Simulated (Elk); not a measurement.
## Elk run on Li₃Rh (Fm-3m, 4 atoms in the cell): self-consistent single point

Level of theory: PBEsol, all-electron FP-LAPW, Elk's shipped species files, APW+lo basis with extra local orbitals (Elk).

Input as run:

```
tasks
  0

xctype
  22

rgkmax
  8.0

gmaxvr
  16.0

nxlo
  2

lorbcnd
  .true.

lmaxi
  3

swidth
  0.00367493

maxscl
  100

avec
    0.0000000000    5.6340483652    5.6340483652
    5.6340483652    0.0000000000    5.6340483652
    5.6340483652    5.6340483652    0.0000000000

sppath
  './'

atoms
  2
  'Li.in'
  3
  0.2500000000  0.2500000000  0.2500000000    0.0 0.0 0.0
  0.7500000000  0.7500000000  0.7500000000    0.0 0.0 0.0
  0.5000000000  0.5000000000  0.5000000000    0.0 0.0 0.0
  'Rh.in'
  1
  0.0000000000  0.0000000000  0.0000000000    0.0 0.0 0.0

ngridk
  5 5 5
```

The program printed (abridged):

```
│ Elk code version 10.2.4 │

All units are atomic (Hartree, Bohr, etc.)

│ Ground-state run starting from atomic densities │

Lattice vectors :
   0.000000000       5.634048365       5.634048365
   5.634048365       0.000000000       5.634048365
   5.634048365       5.634048365       0.000000000

Unit cell volume      :    357.6775715
Brillouin zone volume :   0.6935022858

Muffin-tin inner radius fraction :   0.1000000000E-01

Nuclei treated as point charges

Species :    1 (Li)
 parameters loaded from : Li.in
 name : lithium
 nuclear charge    :   -3.000000000
 electronic charge :    3.000000000
 atomic mass :    12652.66897
 muffin-tin radius :    1.800000000
 number of radial points in muffin-tin :    297
 atomic positions (lattice), magnetic fields (Cartesian) :
   1 :   0.25000000  0.25000000  0.25000000    0.00000000  0.00000000  0.00000000
   2 :  -0.25000000 -0.25000000 -0.25000000    0.00000000  0.00000000  0.00000000
   3 :   0.50000000  0.50000000  0.50000000    0.00000000  0.00000000  0.00000000

Species :    2 (Rh)
 parameters loaded from : Rh.in
 name : rhodium
 nuclear charge    :   -45.00000000
 electronic charge :    45.00000000
 atomic mass :    187585.2510
 muffin-tin radius :    2.600000000
 number of radial points in muffin-tin :    597
 atomic positions (lattice), magnetic fields (Cartesian) :
   1 :   0.00000000  0.00000000  0.00000000    0.00000000  0.00000000  0.00000000

Total number of atoms per unit cell :    4

Spin treatment :
 spin-unpolarised

Number of Bravais lattice symmetries :   48
Number of crystal symmetries         :   48
Crystal has inversion symmetry
Real symmetric eigensolver will be used

k-point grid :      5     5     5
k-point offset :    0.000000000       0.000000000       0.000000000
k-point set is reduced with full crystal symmetry group
Total number of k-points :       10

Muffin-tin radius times maximum |G+k| :    8.000000000
 using average radius
   [... lines left out ...]
Maximum |G| for potential and density :    16.00000000
 potential will be trimmed for |G| > 2 gkmax
Constant for pseudocharge density :   10
Radial integration step length :    4

G-vector grid sizes :     42    42    42
Number of G-vectors :    24693

Maximum angular momentum used for
 APW functions                      :    8
 outer part of muffin-tin           :    6
 inner part of muffin-tin           :    3

Total nuclear charge    :   -54.00000000
Total core charge       :    28.00000000
Total valence charge    :    26.00000000
Total excess charge     :    0.000000000
Total electronic charge :    54.00000000

Effective Wigner radius, rₛ :    1.165028223

Number of empty states         :   16
Total number of valence states :   29
Total number of core states    :   28

Conduction state local-orbitals added automatically
Total number of local-orbitals :  281

Exchange-correlation functional :     22     0     0
 PBEsol, Phys. Rev. Lett. 100, 136406 (2008)
 gradient requirement :    1
 generalised gradient approximation (GGA)

Smearing type :    3
 Fermi-Dirac
Smearing width :   0.3674930000E-02
Effective electronic temperature (K) :    1160.451112

Mixing type :    3
 Broyden mixing, J. Phys. A: Math. Gen. 17, L317 (1984)

Kohn-Sham potential initialised from atomic data
│ Self-consistent loop started │
│ Loop number : 1 │
 total energy                :     -4793.55698152
│ Loop number : 2 │
 total energy                :     -4794.49478066
RMS change in Kohn-Sham potential (target) :    23.98743909     (  0.1000000000E-05)
Absolute change in total energy (target)   :   0.9377991482     (  0.1000000000E-03)
│ Loop number : 3 │
 total energy                :     -4747.25881873
RMS change in Kohn-Sham potential (target) :    18.15829189     (  0.1000000000E-05)
Absolute change in total energy (target)   :    47.00151215     (  0.1000000000E-03)
│ Loop number : 4 │
 total energy                :     -4822.84667725
RMS change in Kohn-Sham potential (target) :    7.373015320     (  0.1000000000E-05)
Absolute change in total energy (target)   :    63.83748048     (  0.1000000000E-03)
│ Loop number : 5 │
 total energy                :     -4804.23335930
RMS change in Kohn-Sham potential (target) :    2.214717514     (  0.1000000000E-05)
Absolute change in total energy (target)   :    2.653947829     (  0.1000000000E-03)
   [... lines left out ...]
Absolute change in total energy (target)   :   0.1089234881E-01 (  0.1000000000E-03)
│ Loop number : 15 │
 total energy                :     -4805.34570104
RMS change in Kohn-Sham potential (target) :   0.2021370840E-04 (  0.1000000000E-05)
Absolute change in total energy (target)   :   0.2498640300E-02 (  0.1000000000E-03)
│ Loop number : 16 │
 total energy                :     -4805.34579731
RMS change in Kohn-Sham potential (target) :   0.9372913358E-05 (  0.1000000000E-05)
Absolute change in total energy (target)   :   0.7209350142E-03 (  0.1000000000E-03)
│ Loop number : 17 │
 total energy                :     -4805.34580570
RMS change in Kohn-Sham potential (target) :   0.3096908797E-05 (  0.1000000000E-05)
Absolute change in total energy (target)   :   0.1886235996E-03 (  0.1000000000E-03)
│ Loop number : 18 │
 total energy                :     -4805.34577633
RMS change in Kohn-Sham potential (target) :   0.6115955806E-06 (  0.1000000000E-05)
Absolute change in total energy (target)   :   0.1778416663E-04 (  0.1000000000E-03)
Convergence targets achieved

│ Loop number : 19 │

Energies :
 Fermi                       :     0.124652522428
 sum of eigenvalues          :     -2870.85487191
 electron kinetic            :      5006.80558951
 core electron kinetic       :      4833.87950120
 Coulomb                     :     -9670.04656180
 Coulomb potential           :     -7691.05976570
 nuclear-nuclear             :     -394.913278668
 electron-nuclear            :     -10859.2068006
 Hartree                     :      1584.07351743
 Madelung                    :     -5824.51667895
 xc potential                :     -186.600695719
 exchange                    :     -139.155139095
 correlation                 :     -2.94875188107
 electron entropic           :    -0.911444620125E-03
 total energy                :     -4805.34577471

Density of states at Fermi energy :    14.18135781
 (states/Hartree/unit cell)

Estimated indirect band gap :   0.2260687217E-01
 from k-point      9 to k-point      6
Estimated direct band gap   :   0.2507860286E-01
 at k-point      6

Charges :
 core                        :    28.00000000
 valence                     :    26.00000000
 interstitial                :    3.370852351
 muffin-tins (core leakage)
  species :    1 (Li)
   atom    1                 :    2.216703779     (   0.000000000    )
   atom    2                 :    2.216703779     (   0.000000000    )
   atom    3                 :    2.171047333     (   0.000000000    )
  species :    2 (Rh)
   atom    1                 :    44.02469276     (  0.1133669159E-07)
 total in muffin-tins        :    50.62914765
 total calculated charge     :    54.00344857
 total charge                :    54.00000000
 error                       :   0.3448571927E-02

│ Self-consistent loop stopped │
```

The run converged in 19 iterations. The count includes the last loop, which Elk runs after its targets are met. The estimated band gaps compare levels only at the 10 k-points of this coarse mesh, which misses zone-boundary points such as X and L. Bands may cross the Fermi level between them, so these gaps don't show that the compound is a semiconductor.

The starting cell comes from a database of computed structures (which also holds hypothetical and non-ambient phases and stackings), without a prior relaxation at this level. Values depend on the basis (sphere radii, cutoffs, local orbitals), which need not be converged.
